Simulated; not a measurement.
Data:

```xyz
2
Lattice="0.0116 2.7463 2.7238 2.7463 0.0116 2.7238 2.7579 2.7579 0.0000" Properties=species:S:1:pos:R:3 pbc="T T T"
Al     0.0000     0.0000    -0.0035
P      4.1368     4.1368     4.0892
```

Level of theory: PBEsol with spin-orbit coupling, rigid bands (plane waves, PAW). Condition of this run: uniaxial stress along [110] of -1 GPa (compression positive) (the target of the relaxation). Geometry: cell and atoms relaxed with PBEsol, then loaded as said.

### Question
Predict the electron conductivity mass (n e² τ/σ) at 300 K, by direction if it differs.

### Answer
0.29 (x), 0.29 (y), 0.52 (z) mₑ, from the diagonal elements of σ. Under this stress x and y are not principal axes: within the xy plane, electrons are slightly lighter along [110] than across it.

### Question
What conductivity effective mass do dilute holes have at 300 K, from the diagonal elements of σ along x, y and z?

### Answer
0.67 (x), 0.67 (y), 0.64 (z) mₑ. The near-equal values hide a strong anisotropy: σ has a large negative xy element, so within the xy plane holes are much heavier along [110] than across it.

### Question
And the band gap?

### Answer
1.38 eV at this level; semilocal functionals usually fall short of the measured gap.

Rigid bands, one relaxation time for all states, no polarons.
